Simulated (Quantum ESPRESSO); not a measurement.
Several settings converged on I (Cm, 4 atoms in the cell)

```
CELL_PARAMETERS angstrom
      2.40218    -3.64590     0.00000
      2.40218     3.64590     0.00000
      0.00000     0.00000     9.81937
ATOMIC_POSITIONS crystal
  I  0.84600 0.84600 0.88809
  I  0.65400 0.65400 0.38300
  I  0.34600 0.34600 0.61700
  I  0.15400 0.15400 0.11700
```

Base method: PBE, SSSP 1.1.2 efficiency (PBE) pseudopotentials (plane waves; Quantum ESPRESSO).

Base settings: ecutwfc = 35 Ry; ecutrho = 280 Ry; occupations = smearing; smearing = fermi-dirac; degauss = 0.00147 Ry; potentials = {I: I.pbe-n-kjpaw_psl.0.2.UPF}; K_POINTS = automatic 2 2 1 0 0 0; conv_thr = 1e-11 Ry.

The count of work is k-points × plane waves × bands × iterations; it is no time. Core times come from one kind of shared machine, to one figure; runs under 30 s give none.

**The cutoff for other potential files**

Level: DFT, PBE, plane waves, PSlibrary PAW (PBE, semicore) pseudopotentials.

In this ladder: pseudopotentials = {I: I.pbe-dn-kjpaw_psl.1.0.0.UPF}. Moved along: ecutrho.

The second cell is the first with its lattice scaled by 0.98.

The mesh stays at the base's, so the ladder's end is converged at best in this setting alone.

Only quantities that move along the ladder and can be compared are tabulated; the gap is left out on so coarse a mesh.

```tsv
ecutwfc	free energy less the last step's (meV/atom)	energy of the compressed cell less the first (meV/atom)	pressure (GPa)	largest difference of a force vector from the last step's (eV/Å)	count of work / last	core time / last (rough)
36 Ry	404.28	52.85	-5.17	0.402	0.092	0.1
44 Ry	178.92	43.34	1.07	0.227	0.13	0.2
56 Ry	56.03	34.18	0.07	0.022	0.19	0.2
68 Ry	17.83	33.19	1.17	0.012	0.28	0.4
80 Ry	13.07	32.87	1.04	0.006	0.33	0.5
96 Ry	3.52	32.65	1.14	0.001	0.43	0.5
120 Ry	1.73	32.60	1.15	0.001	0.70	0.9
160 Ry	0.00	32.57	1.18	0.000	1.0	1
```

Coarsest ecutwfc that holds the forces within 0.005 eV/Å of the last step, with all finer ones: 96 Ry, at 0.43 of the last step's count of work; the step before is off by 0.006 eV/Å.

Coarsest ecutwfc that holds the energy of the compressed cell less the first within 1 meV/atom of the last step, with all finer ones: 68 Ry, at 0.28 of the last step's count of work and about 0.4 of the last step's time; the step before is off by 1.6 meV/atom.

State of the free energy at the end of the ladder: still drifting one way, by 3.5 meV/atom over the last two steps, so the last step is no safe reference.

At the lowest cutoff the pressure lies 6.3 GPa under the last step's, the usual sign of Pulay stress in an incomplete plane-wave basis.

**The density cutoff**

The second cell is the first with its lattice scaled by 0.98.

The mesh stays at the base's, so the ladder's end is converged at best in this setting alone.

Only quantities that move along the ladder and can be compared are tabulated; the gap is left out on so coarse a mesh.

| ecutrho | free energy less the last step's (meV/atom) | energy of the compressed cell less the first (meV/atom) | pressure (GPa) | largest difference of a force vector from the last step's (eV/Å) |
|---|---|---|---|---|
| 70 Ry | -5.70 | 33.88 | 2.27 | 0.027 |
| 105 Ry | -1.04 | 32.00 | 1.34 | 0.006 |
| 140 Ry | -2.34 | 32.00 | 1.13 | 0.001 |
| 175 Ry | -0.02 | 31.63 | 1.04 | 0.000 |
| 210 Ry | -0.23 | 31.65 | 1.07 | 0.000 |
| 280 Ry | -0.13 | 31.63 | 1.06 | 0.000 |
| 350 Ry | -0.09 | 31.62 | 1.06 | 0.000 |
| 420 Ry | -0.06 | 31.62 | 1.06 | 0.000 |
| 560 Ry | 0.00 | 31.62 | 1.06 | 0.000 |

Coarsest ecutrho that holds the pressure within 0.1 GPa of the last step, with all finer ones: 140 Ry; the step before is off by 0.28 GPa.

Coarsest ecutrho that holds the free energy within 2 meV/atom of the last step, with all finer ones: 175 Ry; the step before is off by 2.3 meV/atom.

Coarsest ecutrho that holds the energy of the compressed cell less the first within 1 meV/atom of the last step, with all finer ones: 105 Ry; the step before is off by 2.3 meV/atom.

The energy difference between the two cells stays within 1 meV/atom of the last step's from 105 Ry on, the total only from 175 Ry on: much of the error is common to both cells and cancels.

On the base run: the starting cell has typed, rounded lattice constants, without a prior relaxation at this level. Its lattice was rescaled by up to half a per cent. One atom was moved a little off its site on purpose. In the base run, forces exceed 1 eV/Å. The mesh is very coarse (it stands for a supercell whose shortest vector is 9 Å): a converged loop gives no converged values here.
